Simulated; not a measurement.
**Several settings converged on BaO2 (I4/mmm, 3 atoms in the cell)**

```
BaO2
1.0
   -1.92860     1.92860     3.46635
    1.92860    -1.92860     3.46635
    1.92860     1.92860    -3.46635
Ba O
1 2
Direct
  0.00000   0.00000   0.00000
  0.39166   0.39166   0.00000
  0.60834   0.60834   0.00000
```

Base method: LDA (PW92), default PAW files made with PBE (plane waves).

Base settings: basis.ecutwfc = 30.9 Ry; kpoints.mp_grid.grid = 9 9 9; hamiltonian.xc = lda; hamiltonian.pseudopotentials = {kind: paw} (the program's default PAW files); scf.occupations.method = fermi_dirac; scf.occupations.width = 0.0007 Ry.

Core times come from one kind of shared machine, to one figure; runs under 30 s give none.

**Zone-centre phonons against the cutoff**

In this ladder: scf.occupations.method = fixed; scf.occupations.width = default; phonons.method = dfpt; phonons.dielectric = true; phonons.rigid_motions = translations.

The mesh stays at the base's, so the ladder's end is converged at best in this setting alone.

Frequencies are those of the unrelaxed cell, without the LO-TO term of polar crystals.

Only quantities that move along the ladder and can be compared are tabulated.

ε∞ and Born charges come from denser meshes that the program picks itself.

```tsv
basis.ecutwfc	highest zone-centre frequency (cm⁻¹)	lowest optical frequency (cm⁻¹)	largest Born charge (mean of the diagonal) (e)	mean ε∞	core time / last (rough)
15.4 Ry	885.0	114.3	2.743	3.674	0.2
21.7 Ry	896.7	57.8	2.866	3.575	0.3
30.9 Ry	819.2	114.1	2.854	3.568	0.5
46.3 Ry	819.0	114.1	2.855	3.568	1
```

Coarsest basis.ecutwfc that holds the highest zone-centre frequency within 1 cm⁻¹ of the last step, with all finer ones: 30.9 Ry; the step before is off by 78 cm⁻¹.

Coarsest basis.ecutwfc that holds the lowest optical frequency within 10 cm⁻¹ of the last step, with all finer ones: 30.9 Ry; the step before is off by 56 cm⁻¹.

Coarsest basis.ecutwfc that holds the largest Born charge (mean of the diagonal) within 0.02 e of the last step, with all finer ones: 21.7 Ry, at about 0.3 of the last step's time; the step before is off by 0.11 e.

**The force threshold of a relaxation**

On BaO₂ (I4mm, 3 atoms in the cell): one atom moved by 0.15 angstrom.

In this ladder: relax = atoms.

The mesh stays at the base's, so the ladder's end is converged at best in this setting alone.

Only quantities that move along the ladder and can be compared are tabulated.

| relax.f_tol | largest force left (eV/Å) | relaxation steps |
|---|---|---|
| 0.2 eV/Å | 0.0210 | 3 |
| 0.05 eV/Å | 0.0210 | 4 |
| 0.02 eV/Å | 0.0033 | 5 |
| 0.001 eV/Å | 0.0002 | 6 |

Coarsest relax.f_tol that holds the largest force left within 0.01 eV/Å of the last step, with all finer ones: 0.02 eV/Å; the step before is off by 0.021 eV/Å.

**The dielectric constant against shifted meshes**

In this ladder: scf.occupations.method = fixed; scf.occupations.width = default; kpoints.mp_grid.shift = 0.5 0.5 0.5; dielectric = true; dielectric.field_mesh = kpoints.

Only quantities that move along the ladder and can be compared are tabulated.

| kpoints.mp_grid.grid | mean ε∞ |
|---|---|
| 3 3 3 | 3.480 |
| 5 5 5 | 3.560 |
| 8 8 8 | 3.568 |
| 18 18 18 | 3.568 |

Coarsest kpoints.mp_grid.grid that holds the mean ε∞ within 0.02 of the last step, with all finer ones: 5 5 5; the step before is off by 0.088.

On the base run: the starting cell comes from a database of computed structures (which also holds hypothetical and non-ambient phases and stackings), without a prior relaxation at this level. Its lattice was rescaled by up to half a per cent. In the base run, with a pressure of about -9 GPa the cell is away from its equilibrium volume at this level.

Keys are those of the program.
